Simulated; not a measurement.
Carrier doping in AlAs

Consider AlAs in the wurtzite structure (space group P6_3mc, No. 186; a = 4.0054 Å, c = 6.5889 Å; a model cell, its experimental status unchecked).

Carriers are added at fixed cell with a uniform background; the Fermi–Dirac width is that of 300 K.

Computed with r2SCAN/PAW, no spin-orbit coupling.

Notes on the quantities. Fermi level from band edge: Fermi level relative to the doped band's edge (positive inside the band; to 0.05 eV).

```json
[
 {"variant": "undoped", "gap between the host's bands": "2.14 eV", "Fermi level from band edge": "–", "gap character": "indirect, Γ → M"},
 {"variant": "electrons 1.0×10^21 cm⁻³", "gap between the host's bands": "2.12 eV", "Fermi level from band edge": "+0.15 eV", "gap character": "indirect, Γ → M"},
 {"variant": "electrons 7.0×10^21 cm⁻³", "gap between the host's bands": "2.03 eV", "Fermi level from band edge": "+0.60 eV", "gap character": "indirect, Γ → L–M (20 % along)"},
 {"variant": "electrons 1.0×10^22 cm⁻³", "gap between the host's bands": "1.97 eV", "Fermi level from band edge": "+0.75 eV", "gap character": "indirect, Γ → L–M (20 % along)"},
 {"variant": "holes 1.0×10^21 cm⁻³", "gap between the host's bands": "2.16 eV", "Fermi level from band edge": "+0.25 eV", "gap character": "indirect, Γ → L–M (20 % along)"},
 {"variant": "holes 7.0×10^21 cm⁻³", "gap between the host's bands": "2.31 eV", "Fermi level from band edge": "+0.75 eV", "gap character": "indirect, Γ → L–M (20 % along)"},
 {"variant": "holes 1.0×10^22 cm⁻³", "gap between the host's bands": "2.39 eV", "Fermi level from band edge": "+0.90 eV", "gap character": "indirect, Γ → L–M (20 % along)"}
]
```

Carriers are added with a uniform compensating background; total energy and stress of such cells depend on the potential's zero and are not compared; many-body gap narrowing is missing at this level. Stability against distortions was not tested. This is not the structure that AlAs has at room temperature and ambient pressure.
